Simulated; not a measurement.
(SrTiO3)2/(SrZrO3)6 cubic perovskite (001) superlattice on KTaO3 (SrZrO3 held in this type, which need not be the stable form; untilted and non-polar, as the cell's symmetry holds it, where a distortion can lie lower), space group P4/mmm.

```xyz
40
Lattice="4.0246 0.0000 0.0000 0.0000 4.0246 0.0000 0.0000 0.0000 33.2759" Properties=species:S:1:pos:R:3 pbc="T T T"
Sr     0.0000     0.0000     0.0227
O      2.0123     2.0123    -0.0139
Ti     2.0123     2.0123     1.9133
O      2.0123     0.0000     1.9171
O      0.0000     2.0123     1.9171
Sr     0.0000     0.0000     3.8670
O      2.0123     2.0123     3.8670
Ti     2.0123     2.0123     5.8207
O      2.0123     0.0000     5.8169
O      0.0000     2.0123     5.8169
Sr     0.0000     0.0000     7.7113
O      2.0123     2.0123     7.7479
Zr     2.0123     2.0123     9.8902
O      2.0123     0.0000     9.8865
O      0.0000     2.0123     9.8865
Sr     0.0000     0.0000    11.9938
O      2.0123     2.0123    12.0037
Zr     2.0123     2.0123    14.1309
O      2.0123     0.0000    14.1296
O      0.0000     2.0123    14.1296
Sr     0.0000     0.0000    16.2527
O      2.0123     2.0123    16.2543
Zr     2.0123     2.0123    18.3799
O      2.0123     0.0000    18.3797
O      0.0000     2.0123    18.3797
Sr     0.0000     0.0000    20.5049
O      2.0123     2.0123    20.5049
Zr     2.0123     2.0123    22.6300
O      2.0123     0.0000    22.6302
O      0.0000     2.0123    22.6302
Sr     0.0000     0.0000    24.7572
O      2.0123     2.0123    24.7555
Zr     2.0123     2.0123    26.8790
O      2.0123     0.0000    26.8803
O      0.0000     2.0123    26.8803
Sr     0.0000     0.0000    29.0161
O      2.0123     2.0123    29.0062
Zr     2.0123     2.0123    31.1197
O      2.0123     0.0000    31.1234
O      0.0000     2.0123    31.1234
```

Method: PBE (plane waves to 420 eV, PAW). Spin–orbit coupling is left out; the runs are not spin-polarised; PBE gaps are too small against experiment. Its k-point mesh 6×6×1, Fermi–Dirac width 0.01 eV.

### Question
List the levels next to the gap at Γ of this cell's own (folded) zone, from the top of the valence band (the table ends after a fixed count of bands, which can cut a degenerate set).

### Answer
| band | E − E_v (eV) |
|---|---|
| v4 | -0.288 |
| v3 | -0.288 |
| v2 | -0.260 |
| v1 | -0.260 |
| c1 | 1.854 |
| c2 | 1.935 |
| c3 | 2.336 |
| c4 | 2.336 |
